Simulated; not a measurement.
Structure of molten Ge-Sb-Te (Ge₁₄Sb₁₄Te₃₅) (periodic cell): The frame is taken from the liquid, at a set temperature of 1100 K (mean kinetic temperature of the stretch 1155 K), run with the CHGNet potential and a short-range wall. The volume is set by the preparation, not predicted. It is a model cell: composition and starting density were chosen by hand, and all elements were melted together. Levels lie close to the Fermi energy in this frame, and no moments were tried. The stretch lasted under a few ps.

```
CELL_PARAMETERS angstrom
     12.82943     0.00000     0.00000
      0.00000    12.82943     0.00000
      0.00000     0.00000    12.82943
ATOMIC_POSITIONS crystal
  Ge 0.01659 0.43974 0.28573
  Ge 0.57446 0.50139 0.49971
  Ge 0.79193 0.20715 0.87895
  Ge 0.84410 0.88909 0.48094
  Ge 0.00625 0.98274 0.93442
  Ge 0.72342 0.19009 0.55405
  Ge 0.10329 0.22418 0.45160
  Ge 0.35332 0.36187 0.12967
  Ge 0.43192 0.11872 0.37656
  Ge 0.11867 0.47610 0.72696
  Ge 0.03464 0.26789 0.88821
  Ge 0.03952 0.66464 0.73590
  Ge 0.36312 0.20366 0.91226
  Ge 0.58575 0.73125 0.22480
  Sb 0.24006 0.43017 0.53649
  Sb 0.75873 0.22385 0.20485
  Sb 0.19451 0.98409 0.37094
  Sb 0.57526 0.91567 0.87650
  Sb 0.83931 0.43802 0.97545
  Sb 0.63104 0.43232 0.76668
  Sb 0.48637 0.73095 0.90696
  Sb 0.20406 0.17954 0.06454
  Sb 0.71173 0.55727 0.19591
  Sb 0.60984 0.90850 0.14661
  Sb 0.41499 0.97821 0.66454
  Sb 0.56947 0.83835 0.43198
  Sb 0.09695 0.96369 0.70304
  Sb 0.33367 0.98072 0.18770
  Te 0.37059 0.40296 0.91126
  Te 0.00678 0.77173 0.94493
  Te 0.40776 0.72417 0.34222
  Te 0.89219 0.79449 0.69070
  Te 0.26840 0.82318 0.76596
  Te 0.26076 0.26377 0.32096
  Te 0.63769 0.32373 0.97686
  Te 0.42823 0.33543 0.60430
  Te 0.71796 0.62892 0.42468
  Te 0.51066 0.10440 0.10322
  Te 0.18905 0.17343 0.77744
  Te 0.19035 0.54200 0.19415
  Te 0.10528 0.96842 0.17685
  Te 0.81995 0.97747 0.05949
  Te 0.97369 0.09441 0.37068
  Te 0.07825 0.56167 0.44490
  Te 0.29663 0.67393 0.08022
  Te 0.03484 0.31051 0.14031
  Te 0.52241 0.53197 0.10286
  Te 0.90522 0.36965 0.75772
  Te 0.72791 0.76340 0.97365
  Te 0.94484 0.57463 0.12048
  Te 0.27638 0.61136 0.63520
  Te 0.52850 0.32221 0.36188
  Te 0.27595 0.09930 0.54340
  Te 0.26339 0.98974 0.93499
  Te 0.19648 0.53397 0.90082
  Te 0.54415 0.80280 0.66059
  Te 0.03233 0.79567 0.45774
  Te 0.76010 0.59199 0.76538
  Te 0.89985 0.05207 0.62926
  Te 0.83409 0.29552 0.41512
  Te 0.70505 0.03125 0.36728
  Te 0.60825 0.15948 0.72995
  Te 0.84560 0.77313 0.30030
```

Method: PBE, scalar-relativistic without spin-orbit coupling, PAW (unnamed code default set, large-core Te) (plane waves to 420 eV). Sampling: one k-point at (1/4, 1/4, 1/4); Fermi-Dirac width 0.1 eV; no spin polarisation. One k-point is coarse where levels lie close to the Fermi energy, as here: forces can move by some tenths of an eV/Å on a denser mesh.

### Question
What static pressure (without the ions' kinetic part) does the frame have on this sampling and cutoff?

### Answer
15.7 kbar

### Question
Predict the force on each atom.

### Answer

| atom | Fx | Fy | Fz |
|---|---|---|---|
| Ge1 | -0.94 | 0.55 | 1.04 |
| Ge2 | -0.85 | -1.19 | 0.06 |
| Ge3 | 0.03 | -0.43 | -0.31 |
| Ge4 | -0.35 | 0.15 | 0.68 |
| Ge5 | 0.55 | -0.16 | -0.12 |
| Ge6 | 0.11 | -1.38 | -0.08 |
| Ge7 | 0.44 | 0.82 | 0.73 |
| Ge8 | 0.00 | 0.23 | 0.12 |
| Ge9 | -0.24 | 0.24 | -0.33 |
| Ge10 | -0.35 | -0.49 | -1.08 |
| Ge11 | 0.02 | -0.15 | 0.50 |
| Ge12 | 0.61 | 0.30 | 0.70 |
| Ge13 | 0.15 | -1.25 | -0.15 |
| Ge14 | -0.47 | -1.44 | 0.69 |
| Sb15 | -0.19 | -1.65 | -0.58 |
| Sb16 | -0.36 | -0.21 | 0.57 |
| Sb17 | -0.59 | -0.95 | 0.96 |
| Sb18 | 0.61 | 1.14 | -0.09 |
| Sb19 | -0.09 | -0.10 | -0.05 |
| Sb20 | -1.25 | -1.32 | -0.43 |
| Sb21 | -0.45 | -1.31 | 0.15 |
| Sb22 | 0.57 | -0.40 | 0.58 |
| Sb23 | 0.77 | -0.36 | 0.28 |
| Sb24 | 0.65 | 1.42 | -0.72 |
| Sb25 | 0.59 | -0.34 | 1.01 |
| Sb26 | 0.34 | 0.12 | 0.28 |
| Sb27 | -0.58 | -0.09 | -0.03 |
| Sb28 | 0.57 | -0.01 | -0.64 |
| Te29 | 0.56 | 1.38 | -0.35 |
| Te30 | 0.12 | -0.41 | -0.40 |
| Te31 | -0.47 | -0.20 | -0.04 |
| Te32 | -0.35 | 0.48 | -0.27 |
| Te33 | 0.06 | 0.14 | -0.09 |
| Te34 | 0.21 | 0.05 | -0.15 |
| Te35 | 0.04 | 0.02 | 0.23 |
| Te36 | 0.72 | 0.16 | 0.03 |
| Te37 | 0.25 | -0.12 | 0.51 |
| Te38 | -0.21 | 0.88 | -0.02 |
| Te39 | -0.15 | 0.44 | -0.45 |
| Te40 | 0.53 | -1.09 | 0.52 |
| Te41 | -1.20 | -0.17 | -1.04 |
| Te42 | 0.12 | 0.51 | 0.09 |
| Te43 | -0.37 | -0.54 | -0.51 |
| Te44 | -0.58 | 0.19 | -0.16 |
| Te45 | 0.83 | 1.44 | -0.78 |
| Te46 | -0.35 | -1.05 | -1.27 |
| Te47 | -0.82 | -0.02 | -0.26 |
| Te48 | -0.11 | -0.44 | -0.51 |
| Te49 | -0.39 | 0.13 | -0.52 |
| Te50 | 0.07 | 0.27 | 0.65 |
| Te51 | 0.36 | 1.20 | 0.22 |
| Te52 | 0.64 | 0.29 | 0.23 |
| Te53 | -0.34 | 0.98 | -0.03 |
| Te54 | -0.17 | -0.38 | 0.49 |
| Te55 | -0.41 | 0.14 | 1.23 |
| Te56 | 0.69 | -0.59 | 0.24 |
| Te57 | 0.55 | 0.49 | -0.37 |
| Te58 | 0.62 | 1.23 | 0.51 |
| Te59 | -0.83 | 0.82 | -0.14 |
| Te60 | 0.89 | 0.85 | -1.04 |
| Te61 | -0.44 | 0.95 | -0.06 |
| Te62 | 0.03 | 0.20 | 0.29 |
| Te63 | 0.64 | 0.03 | -0.51 |
(forces in eV/Å)
